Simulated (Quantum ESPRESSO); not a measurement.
Output of a Quantum ESPRESSO run (abridged):

```
     file Mo.pz-spn-kjpaw_psl.1.0.0.UPF: wavefunction(s)  4S 4D renormalized
     file Ru.pz-spn-kjpaw_psl.1.0.0.UPF: wavefunction(s)  4S 4D renormalized
     Message from routine setup:
     using ibrav=0 with symmetry is DISCOURAGED, use correct ibrav instead
     G-vector sticks info
     --------------------
     sticks:   dense  smooth     PW     G-vecs:    dense   smooth      PW
     Sum         817     463    139                30007    12947    2177

     bravais-lattice index     =            0
     lattice parameter (alat)  =       5.2984  a.u.
     unit-cell volume          =     207.0247 (a.u.)^3
     number of atoms/cell      =            2
     number of atomic types    =            2
     number of electrons       =        30.00
     number of Kohn-Sham states=           19
     kinetic-energy cutoff     =      60.0000  Ry
     charge density cutoff     =     420.0000  Ry
     scf convergence threshold =      1.0E-10
     mixing beta               =       0.4000
     number of iterations used =            8  plain     mixing
     Exchange-correlation= SLA  PZ   NOGX NOGC
                           (   1   1   0   0   0   0   0)

     crystal axes: (cart. coord. in units of alat)
               a(1) = (   1.000000   0.000000   0.000000 )
               a(2) = (  -0.500000   0.866025   0.000000 )
               a(3) = (   0.000000   0.000000   1.607148 )

     reciprocal axes: (cart. coord. in units 2 pi/alat)
               b(1) = (  1.000000  0.577350 -0.000000 )
               b(2) = (  0.000000  1.154701  0.000000 )
               b(3) = (  0.000000 -0.000000  0.622220 )

     ./Mo.pz-spn-kjpaw_psl.1.0.0.UPF
     Pseudo is Projector augmented-wave + core cor, Zval = 14.0
     Shape of augmentation charge: PSQ
     Using radial grid of 1229 points,  6 beta functions with:
     Q(r) pseudized with 0 coefficients

     ./Ru.pz-spn-kjpaw_psl.1.0.0.UPF
     Pseudo is Projector augmented-wave + core cor, Zval = 16.0
     Shape of augmentation charge: PSQ
     Using radial grid of 1233 points,  6 beta functions with:
     Q(r) pseudized with 0 coefficients

     atomic species   valence    mass     pseudopotential
     Mo               14.00    95.95000     Mo( 1.00)
     Ru               16.00   101.07000     Ru( 1.00)

     12 Sym. Ops. (no inversion) found

   Cartesian axes

     site n.     atom                  positions (alat units)
         1        Mo     tau(   1) = (   0.5000000   0.2886751   0.0000000  )
         2        Ru     tau(   2) = (  -0.0000000   0.5773503   0.8035742  )

   Crystallographic axes

     site n.     atom                  positions (cryst. coord.)
         1        Mo     tau(   1) = (  0.6666667  0.3333333  0.0000000  )
         2        Ru     tau(   2) = (  0.3333333  0.6666667  0.5000000  )

     number of k points=    84  Fermi-Dirac smearing, width (Ry)=  0.0073
                       cart. coord. in units 2pi/alat
        k(    1) = (   0.0000000   0.0000000   0.0000000), wk =   0.0016906
        k(    2) = (   0.0000000   0.0000000   0.0888886), wk =   0.0033812
        k(    3) = (   0.0000000   0.0000000   0.1777772), wk =   0.0033812
   [... 81 lines left out ...]

     Dense  grid:    30007 G-vectors     FFT dimensions: (  36,  36,  60)

     Smooth grid:    12947 G-vectors     FFT dimensions: (  27,  27,  45)

     Initial potential from superposition of free atoms

     starting charge      29.9988, renormalised to      30.0000

     Self-consistent Calculation

     iteration #  1     ecut=    60.00 Ry     beta= 0.40
     Davidson diagonalization with overlap

---- Real-time Memory Report at c_bands before calling an iterative solver
           142 MiB given to the printing process from OS
            67 MiB allocation reported by mallinfo(arena+hblkhd)
------------------
     ethr =  1.00E-02,  avg # of iterations =  2.6

     Threshold (ethr) on eigenvalues was too large:
     Diagonalizing with lowered threshold

     Davidson diagonalization with overlap

---- Real-time Memory Report at c_bands before calling an iterative solver
           186 MiB given to the printing process from OS
            74 MiB allocation reported by mallinfo(arena+hblkhd)
------------------
     ethr =  2.79E-04,  avg # of iterations =  2.7

     total energy              =    -778.15866328 Ry
     estimated scf accuracy    <       0.09326723 Ry

     iteration #  2     ecut=    60.00 Ry     beta= 0.40
     Davidson diagonalization with overlap

---- Real-time Memory Report at c_bands before calling an iterative solver
           188 MiB given to the printing process from OS
            77 MiB allocation reported by mallinfo(arena+hblkhd)
------------------
     ethr =  3.11E-04,  avg # of iterations =  2.6

     total energy              =    -778.12316847 Ry
     estimated scf accuracy    <       0.65092155 Ry

     iteration #  3     ecut=    60.00 Ry     beta= 0.40
     Davidson diagonalization with overlap

---- Real-time Memory Report at c_bands before calling an iterative solver
           189 MiB given to the printing process from OS
            77 MiB allocation reported by mallinfo(arena+hblkhd)
------------------
     ethr =  3.11E-04,  avg # of iterations =  2.2

     total energy              =    -778.18365946 Ry
     estimated scf accuracy    <       0.02586747 Ry

   [... 6 blocks of this kind left out ...]

     iteration # 10     ecut=    60.00 Ry     beta= 0.40
     Davidson diagonalization with overlap

---- Real-time Memory Report at c_bands before calling an iterative solver
           192 MiB given to the printing process from OS
            80 MiB allocation reported by mallinfo(arena+hblkhd)
------------------
     ethr =  4.00E-12,  avg # of iterations =  3.4

     total energy              =    -778.18533974 Ry
     estimated scf accuracy    <          1.8E-09 Ry

     iteration # 11     ecut=    60.00 Ry     beta= 0.40
     Davidson diagonalization with overlap

---- Real-time Memory Report at c_bands before calling an iterative solver
           192 MiB given to the printing process from OS
            80 MiB allocation reported by mallinfo(arena+hblkhd)
------------------
     ethr =  4.00E-12,  avg # of iterations =  2.0

     End of self-consistent calculation

          k = 0.0000 0.0000 0.0000 (  1641 PWs)   bands (ev):

   -51.7998 -40.1243 -21.8290 -21.5708 -21.5708 -14.2611 -13.6327 -13.6327
    13.4710  15.4979  18.7662  18.7662  19.1748  20.1606  20.1606  20.1972
    20.1972  22.0425  23.2897

     occupation numbers
     1.0000   1.0000   1.0000   1.0000   1.0000   1.0000   1.0000   1.0000
     1.0000   1.0000   1.0000   1.0000   1.0000   0.9766   0.9766   0.9666
     0.9666   0.0000   0.0000

          k = 0.0000 0.0000 0.0889 (  1647 PWs)   bands (ev):

   -51.7998 -40.1248 -21.8234 -21.5707 -21.5707 -14.2724 -13.6329 -13.6329
    13.6804  15.5516  18.7095  18.7095  19.0604  19.8221  19.8221  20.6386
    20.6386  21.4419  23.2978

     occupation numbers
     1.0000   1.0000   1.0000   1.0000   1.0000   1.0000   1.0000   1.0000
     1.0000   1.0000   1.0000   1.0000   1.0000   0.9992   0.9992   0.2593
     0.2593   0.0001   0.0000

   [... 82 blocks of this kind left out ...]

     the Fermi energy is    20.5336 ev

!    total energy              =    -778.18533974 Ry
     estimated scf accuracy    <          6.4E-11 Ry
     smearing contrib. (-TS)   =      -0.00511063 Ry
     internal energy E=F+TS    =    -778.18022911 Ry

     The total energy is F=E-TS. E is the sum of the following terms:
     one-electron contribution =     -54.90722673 Ry
     hartree contribution      =      49.49648075 Ry
     xc contribution           =     -48.08014495 Ry
     ewald contribution        =    -277.27486282 Ry
     one-center paw contrib.   =    -447.41447537 Ry
      -> PAW hartree energy AE =     218.20726484 Ry
      -> PAW hartree energy PS =    -216.61201094 Ry
      -> PAW xc energy AE      =    -493.33409412 Ry
      -> PAW xc energy PS      =      44.32436486 Ry
      -> total E_H with PAW    =      51.09173465 Ry
      -> total E_XC with PAW   =    -497.08987421 Ry

     convergence has been achieved in  11 iterations

     Forces acting on atoms (cartesian axes, Ry/au):

     atom    1 type  1   force =     0.00000000    0.00000000    0.00000000
     atom    2 type  2   force =     0.00000000    0.00000000    0.00000000

     Total force =     0.000000     Total SCF correction =     0.000000

          total   stress  (Ry/bohr**3)                   (kbar)     P=     -234.03
  -0.00155421   0.00000000   0.00000000         -228.63        0.00        0.00
   0.00000000  -0.00155421  -0.00000000            0.00     -228.63       -0.00
   0.00000000   0.00000000  -0.00166434            0.00        0.00     -244.83

   JOB DONE.
```

Problem. Reconstruct the input of this run.

Solution. Other spellings and defaults could give the same log, and not every line can be read from it. The input that was run (DFT, LDA (PZ), plane waves, PSlibrary PAW (LDA) pseudopotentials):

```fortran
&control
 calculation = 'scf'
 prefix = 'pwscf'
 outdir = './tmp/'
 pseudo_dir = './'
 verbosity = 'high'
 tprnfor = .true.
 tstress = .true.
/
&system
 ibrav = 0
 nat = 2
 ntyp = 2
 ecutwfc = 60
 ecutrho = 420
 occupations = 'smearing'
 smearing = 'fd'
 degauss = 0.0073499
/
&electrons
 conv_thr = 1.0d-10
 mixing_beta = 0.4
/
ATOMIC_SPECIES
Mo    95.9500  Mo.pz-spn-kjpaw_psl.1.0.0.UPF
Ru   101.0700  Ru.pz-spn-kjpaw_psl.1.0.0.UPF
CELL_PARAMETERS angstrom
   2.803795175     0.000000000     0.000000000
  -1.401897587     2.428157849     0.000000000
   0.000000000     0.000000000     4.506115000
ATOMIC_POSITIONS crystal
Mo    0.666666667    0.333333333    0.000000000
Ru    0.333333333    0.666666667    0.500000000
K_POINTS automatic
13 13 7  0 0 0
```

The starting cell comes from a database of computed structures (which also holds hypothetical and non-ambient phases and stackings), without a prior relaxation at this level. Its lattice was rescaled by a random factor within 2.5 % of one. Spin polarisation is off. With a pressure of about -23 GPa the cell is away from its equilibrium volume at this level.
